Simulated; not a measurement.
V_Rh+Pt_Rh (fcc Rh host)

Computed with PBE, PAW (plane waves to 420 eV). Set-up: 32-site cell; 6×6×6 shifted k-points; start: the Rh site; Rh 2.71 Å away; no spin–orbit coupling; finite-size errors of tenths of an eV; the relaxation kept the symmetry of the starting site; relaxed from one start, so a lower configuration may exist.

Neighbours after relaxation, in Å: of the emptied site: Pt 2.66, Rh 2.69, Rh 2.69, Rh 2.69, Rh 2.69, Rh 2.69, Rh 2.70, Rh 2.70 (the shell may go on); of the Pt atom: Rh 2.70, Rh 2.70, Rh 2.70, Rh 2.70, Rh 2.73, Rh 2.73, Rh 2.74, Rh 2.74 (the shell may go on).

Formation energies E_f are those of the neutral cell. Chemical conditions: host crystal and elements as references (Δμ(Rh) = 0.00 eV, Δμ(Pt) = 0.00 eV; Pt taken from its element, since no compound that bounds it was computed at this level; only phases computed here count, gases as isolated molecules at 0 K). Reference phases: Pt: fcc Pt, Rh: fcc Rh.

The name describes the start; the neighbours show where the atoms ended.

```csv
charge,moment (μB),point group,largest move off a lattice site (Å),"E_f, host crystal and elements as references (eV)"
0,not spin-polarised,C2v,0.05,1.60
```

Point groups are those of the whole cell at tolerances of 0.03 and 0.1 Å ("near" where only the looser one holds); none is given for unsettled states.

All states together cost about 70 core-minutes (a rough figure).
